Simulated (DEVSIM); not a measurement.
System: Al/Ta2O5/SiO2/n-Si capacitor, at 300 K.

Layer 1 from the left is Ta2O5, thickness (nm) 13.0. Layer 2 from the left is SiO2, thickness (nm) 1.20. Layer 3 from the left is Si, thickness (nm) 970, Nd (cm⁻³) 3.5e17.

Metal gate on the left, work function 4.1 eV. Fixed charge at the semiconductor interface -3.9e10 cm⁻² (in units of +e); interface traps 5.7e10 cm⁻² eV⁻¹, uniform in energy, neutral level at 0.7 of the gap above the valence band.

Constants are typed, rounded textbook-type inputs, not results; the design itself was drawn at random and stands for no fabricated device. Values at 300 K.

Ta2O5: gap (eV) 4.4, affinity (eV) 3.3, permittivity 24. SiO2: gap (eV) 9, affinity (eV) 0.9, permittivity 3.9. Si: gap (eV) 1.124, affinity (eV) 4.05, permittivity 11.7, Nc (cm⁻³) 2.86e19, Nv (cm⁻³) 3.1e19.

DEVSIM, 1D Poisson equation in equilibrium, Boltzmann statistics, complete ionisation; no quantum confinement or tunnelling. Metal contacts follow the ideal Schottky-Mott rule: no Fermi-level pinning, no interface dipoles.

Q: What does the simulation give for the minimum of the low-frequency capacitance, the threshold voltage (band bending 2φF), the flat-band voltage?

A: minimum of the low-frequency capacitance 0.174 μF/cm²; threshold voltage (band bending 2φF) -1.27 V; flat-band voltage -0.06 V.
